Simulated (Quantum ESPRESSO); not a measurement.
Quantum ESPRESSO run on Li3Sb (P1, 4 atoms in the cell): relaxation of the atoms.

Method: PBEsol, SSSP 1.1.2 efficiency (PBE) pseudopotentials (plane waves; Quantum ESPRESSO).

This input was run:

```fortran
&CONTROL
 calculation = 'relax',
 outdir = './out',
 pseudo_dir = './',
 forc_conv_thr = 1.2e-03,
/
&SYSTEM
 ibrav = 0,
 nat = 4,
 ntyp = 2,
 ecutwfc = 40,
 ecutrho = 320,
 occupations = 'smearing',
 smearing = 'marzari-vanderbilt',
 degauss = 0.0147,
 input_dft = 'pbesol',
/
&ELECTRONS
 conv_thr = 1.0d-10,
/
&IONS
/
ATOMIC_SPECIES
Li     6.9400  li_pbe_v1.4.uspp.F.UPF
Sb   121.7600  sb_pbe_v1.4.uspp.F.UPF
ATOMIC_POSITIONS {crystal}
Li    0.4945730000    0.5048360000    0.5019870000
Li    0.2564680000    0.2428190000    0.2490200000
Li    0.7445390000    0.7606540000    0.7448060000
Sb    0.0044200000   -0.0083090000    0.0041860000
K_POINTS {automatic}
6 6 6  1 1 1
CELL_PARAMETERS {angstrom}
   0.0000000000     3.3250850000     3.3250850000
   3.3250850000     0.0000000000     3.3250850000
   3.3250850000     3.3250850000     0.0000000000
```

Output (repeated stretches shortened):

```
     Self-consistent Calculation

     iteration #  1     ecut=    40.00 Ry     beta= 0.70

     total energy              =    -226.33281155 Ry
     estimated scf accuracy    <       3.70736793 Ry

     iteration #  2     ecut=    40.00 Ry     beta= 0.70

     total energy              =    -227.60081587 Ry
     estimated scf accuracy    <       1.27939460 Ry

     iteration #  3     ecut=    40.00 Ry     beta= 0.70

     WARNING: integrated charge=    24.00021101, expected=    24.00000000

     total energy              =    -227.88067328 Ry
     estimated scf accuracy    <       0.00712954 Ry

   [... 7 blocks of this kind left out ...]

     iteration # 11     ecut=    40.00 Ry     beta= 0.70

     WARNING: integrated charge=    24.00022711, expected=    24.00000000

     total energy              =    -227.88622987 Ry
     estimated scf accuracy    <          7.4E-10 Ry

     iteration # 12     ecut=    40.00 Ry     beta= 0.70
     End of self-consistent calculation

     Number of k-points >= 100: set verbosity='high' to print the bands.

     the Fermi energy is     5.6146 ev

     WARNING: integrated charge=    24.00022710, expected=    24.00000000

!    total energy              =    -227.88622980 Ry
     estimated scf accuracy    <          2.4E-11 Ry
     smearing contrib. (-TS)   =       0.00000261 Ry
     internal energy E=F+TS    =    -227.88623241 Ry

     convergence has been achieved in  12 iterations

     Forces acting on atoms (cartesian axes, Ry/au):

     atom    1 type  1   force =    -0.00092163   -0.00017854    0.00041304
     atom    2 type  1   force =     0.00227289   -0.00065045   -0.00025839
     atom    3 type  1   force =    -0.00181422    0.00437631   -0.00198561
   [... lines left out ...]
     Total force =     0.007017     Total SCF correction =     0.000002
     WARNING: integrated charge=    24.00014443, expected=    24.00000000
     WARNING: integrated charge=    24.00018846, expected=    24.00000000
     WARNING: integrated charge=    24.00020434, expected=    24.00000000
     WARNING: integrated charge=    24.00020691, expected=    24.00000000
     the Fermi energy is     5.6126 ev
     WARNING: integrated charge=    24.00020692, expected=    24.00000000
!    total energy              =    -227.88663436 Ry
     Total force =     0.001716     Total SCF correction =     0.000002
     bfgs converged in   7 scf cycles and   6 bfgs steps
   [... lines left out ...]

     File ./out/pwscf.bfgs deleted, as requested
Begin final coordinates

ATOMIC_POSITIONS (crystal)
Li               0.4964132581        0.5038964675        0.5002317897
Li               0.2520961708        0.2468984902        0.2509086125
Li               0.7498247891        0.7504512075        0.7501384364
Sb               0.0016657820       -0.0012461651       -0.0012798385
End final coordinates

   JOB DONE.
```

The run converged.  The full log also holds: “WARNING: integrated charge=    24.00021101, expected=    24.00000000”. The full log also holds: “WARNING: integrated charge=    24.00054132, expected=    24.00000000”.

Summary of the result:
| Quantity | Result |
|---|---|
| Free energy E − TS | -3100.5556 eV |
| Top of the valence band (on the code's own zero) | 5.02 eV |
| Gap on the k-point mesh | 0.93 eV |
| Largest force (vector length) | 0.032 eV/Å |
| Relaxation steps | 6 |

The starting cell comes from a database of published, mostly measured structures (it also holds non-ambient and calculated ones), without a prior relaxation at this level. Its lattice was rescaled by a random factor within 2.5 % of one. For this run, on top of that: atoms moved at random. Spin-orbit coupling is off. The shifted mesh does not hold Γ, so a gap read on it misses any band edge there.

Cost on one core of a shared machine: roughly 20 min.
